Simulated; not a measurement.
**A computed series for SrVO3: response to strain**

Base system: SrVO₃ in the cubic perovskite structure (space group Pm-3m, No. 221; a = 3.858 Å). Axes: x, y, z lie along the cube axes.

Strains are applied to the cell and any free atomic positions relax; under biaxial strain the out-of-plane vector relaxes too.

Method: PBE (PAW, scalar-relativistic without spin-orbit coupling), earlier PAW set.

Candidates:
(a) biaxial strain −2.53 %, plane normal [001], relaxed out of plane
(b) tensor shear ε_xy = −1.73 %
(c) uniaxial strain ε_zz = +5.14 %
(d) uniaxial strain ε_zz = −5.39 %
(e) tensor shear ε_yz = +3.74 %

Notes on the quantities. energy relative to the base: free energy F.

Question: Order them by energy relative to the base, highest first.

Answer: (d) uniaxial strain ε_zz = −5.39 % (+41 meV/atom), (c) uniaxial strain ε_zz = +5.14 % (+25 meV/atom), (e) tensor shear ε_yz = +3.74 % (+23 meV/atom), (a) biaxial strain −2.53 %, plane normal [001], relaxed out of plane (+18 meV/atom), (b) tensor shear ε_xy = −1.73 % (+5.0 meV/atom)

Without a gap, meshes like the base's 12×12×12 leave anisotropic stresses uncertain by several tenths of a GPa, and small strain energies with them. Stability against distortions was not tested. Starting moments died away, wholly or in part, for the base; another magnetic solution may exist. No Hubbard U is applied, and correlation can decide whether such a compound is a metal. The final runs are not spin-polarised. An odd electron count without spin: SrVO3.
